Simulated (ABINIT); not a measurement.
A user runs ABINIT on Ti₂Ga (P1, 6 atoms in the cell) and asks whether the run is sound. The aim is a self-consistent single point with DFT, PBEsol, plane waves, PAW (JTH v2.0 PBE PAW, files made for PBE).

Cell that was meant: a = 4.5100 Å, b = 4.5100 Å, c = 5.5000 Å, α = 90.00°, β = 90.00°, γ = 120.00°.

Part of the input:

```
nshiftk 1
shiftk 0.5 0.5 0.5
nstep 80
toldfe 0.1
prtwf 0
prtden 0
enunit 2
```

Output, abridged:

```
 Symmetries : space group P1 (#  1); Bravais aP (primitive triclinic)

 -outvars: echo values of preprocessed input variables --------
   [... lines left out ...]

 Coarse grid specifications (used for wave-functions):

 getcut: wavevector=  0.0000  0.0000  0.0000  ngfft=  45  45  54
         ecut(hartree)=     30.000   => boxcut(ratio)=   2.09388

 Fine grid specifications (used for densities):

 getcut: wavevector=  0.0000  0.0000  0.0000  ngfft=  60  60  75
         ecut(hartree)=     60.000   => boxcut(ratio)=   2.01899

   1.10421478E+04                                ecore*ucvol(ha*bohr**3)

_setup2: Arith. and geom. avg. npw (full set) are    5129.167    5129.147
--- !BeginCycle
solver: {iscf: 17, nstep: 80, nline: 4, wfoptalg: 10, }
tolerances: {toldfe: 1.00E-01, }
...

     iter   Etot(hartree)      deltaE(h)  residm     nres2
 ETOT  1  -379.97601545759    -3.800E+02 1.597E+01 4.097E+01
 ETOT  2  -392.99391135547    -1.302E+01 4.357E-01 1.658E+02
 ETOT  3  -392.70737400931     2.865E-01 2.367E-01 5.039E+01
 ETOT  4  -392.62576277243     8.161E-02 1.327E-01 4.853E+01
 ETOT  5  -392.58829982401     3.746E-02 3.239E-02 6.762E+00
 At SCF step    5, etot is converged :
  for the second time, diff in etot=  3.746E-02 < toldfe=  1.000E-01

 Cartesian components of stress tensor (hartree/bohr^3)
  sigma(1 1)=  5.20680904E-04  sigma(3 2)=  9.78262756E-06
  sigma(2 2)=  5.17556935E-04  sigma(3 1)= -1.69358628E-05
  sigma(3 3)=  2.78397412E-04  sigma(2 1)=  7.89521436E-06

 ----iterations are completed or convergence reached----

 reduced coordinates (array xred) for    6 atoms
       0.337887999970      0.667698999959      0.753295000000
       0.658718999984      0.326262999977      0.248497000000
       0.000795000000      0.004076000000      0.997876000000
       0.998992000006      0.003578000013      0.502263000000
       0.335091999970      0.668446999959      0.251950000000
   [... lines left out ...]
 Fermi (or HOMO) energy (hartree) =   0.27795   Average Vxc (hartree)=  -0.41101
 Fermi (or HOMO) energy (eV) =   7.56330   Average Vxc (eV)= -11.18415
   [... lines left out ...]
total_energy        : -3.92214863060877E+02
total_energy_eV     : -1.06727091943469E+04
...

-Cartesian components of stress tensor (GPa)         [Pressure= -1.2912E+01 GPa]
- sigma(1 1)=  1.53189585E+01  sigma(3 2)=  2.87814791E-01
- sigma(2 2)=  1.52270482E+01  sigma(3 1)= -4.98270203E-01
- sigma(3 3)=  8.19073327E+00  sigma(2 1)=  2.32285187E-01

 Calculation completed.
```

Q: Is this run sound? If not, what is wrong?

A: The run is not sound. The fault is a convergence threshold that is too loose. A loop that stops early leaves an energy error of second order in the density error, but errors of first order in forces and stress. To fix it, tighten the threshold. The run converged in 5 iterations without an error; against the sound input the free energy goes down by 1.5 meV/atom, the pressure goes from -3.88 to -12.91 GPa and the largest force goes from 0.375 to 1.337 eV/Å.

The sound input it was made from differs as follows (other fixes are possible):
```diff
-toldfe 0.1
+toldfe 1.0e-09
```

With that input, the run converged in 19 iterations: free energy E − TS -10682.86 eV; Fermi level (on the code's own zero) 7.52 eV; pressure -3.88 GPa; largest force (vector length) 0.375 eV/Å (DFT, PBEsol, plane waves, PAW (JTH v2.0 PBE PAW, files made for PBE)).

On the sound input: the starting cell comes from a database of published, mostly measured structures (it also holds non-ambient and calculated ones), without a prior relaxation at this level. Its atoms were displaced at random from the sites of space group no. 194. Spin polarisation is off. The potentials were made for another functional than the one used. With a pressure of about -4 GPa the cell is away from its equilibrium volume at this level. Without a gap this mesh is coarse (it stands for a supercell whose shortest vector is 16 Å).

These are the values that this program gave, and no reference: the one-centre exchange-correlation terms come from a truncated expansion.
